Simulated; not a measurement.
System: Zn vacancy in ZnAu (Pm-3m) (neutral cell). The step: one Zn atom jumps into the vacancy from a nearby Zn site; the atom moves 3.14 Å along (0.00, -0.98, 0.00) of the unit cell; the moving atom starts with neighbours 4 Au at 2.72, 4 Au at 2.77; 4 Zn at 3.19, Zn at 3.24 Å and ends with 4 Au at 2.72, 4 Au at 2.77; 2 Zn at 3.18, 2 Zn at 3.19, Zn at 3.23 Å. DFT values are from the program (plane-wave PAW, 420 eV unless said) in a cell of 36 host sites, spin-restricted, static, with no finite-size correction. Forms of the defect that were not tried may lie lower. For the PBE band: the saddle point's order was not checked, and it lies on a symmetry element of the cell, where a band can be held.

```csv
Level,Forward barrier (eV),Cost of the band or of the saddle's single point
"CHGNet universal potential (has no charge state), its own band",0.38,-
"PBE, a 2×2×3 k-point mesh shifted by half a step, band relaxed",0.45,around 60 core-minutes (rough)
"PBE, a 3×3×5 k-point mesh shifted by half a step, same geometries",0.43,roughly 8 core-minutes
"r2SCAN at 500 eV, a 2×2×3 k-point mesh shifted by half a step, same geometries",…,very roughly 6 core-minutes
```

Q: Some entries are withheld; supply them.

A: 
- r2SCAN at 500 eV, a 2×2×3 k-point mesh shifted by half a step, same geometries, Forward barrier (eV): 0.29

The program is a quantum-chemistry and plane-wave code.
